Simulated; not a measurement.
AlSb in the zinc blende type, held in plane at the (001) lattices named and relaxed along the normal. Strains are counted from the cubic cell with the volume of the freely relaxed one. On its 7×7×5 mesh the free cell came out slightly tetragonal (a = 4.4035 Å, c = 6.2199 Å, where a cubic crystal has c = √2 a), an artefact of the mesh. Left out are strains over 5 % and unequal in-plane strains.

Methods: PBE (plane waves to 420 eV, PAW); HSE06 (plane waves to 420 eV, PAW). Geometries and values that name no level are of the first. Scalar-relativistic, without spin–orbit coupling; with elements this heavy it can move edges by tenths of an eV. HSE06 ran on meshes of its own (5×5×3); its edges and gaps are taken over the mesh and over extra points off it, mostly where PBE has its edges.

| in-plane lattice of | in-plane strain (%) | strain along the normal (%) |
|---|---|---|
| InP | -4.250 | 3.82 |
| AlSb -1 % | -0.9600 | withheld |
| GaSb | -0.05000 | 0.00 |
| AlSb +1 % | 1.040 | -1.02 |
| AlSb +2 % | 2.040 | -1.97 |
| AlSb +3 % | 3.040 | -2.94 |

**Question.** Fit y = a + b x to the rows shown by least squares, with x the second column and y the third, and predict the withheld row.

**Answer.** The fit gives a = -0.085 and b = -0.925, with a root-mean-square miss of 0.031 on the rows shown. At x = -0.9600 it predicts 0.80; the run gives 0.84, a miss of -0.04. The mesh's false tetragonal distortion is large enough to matter for the intercept, which should not be read as a property of AlSb. The miss comes mostly from a slight bend that a straight line can't follow: the runs lie above the line in the middle of the range and below it at both ends.
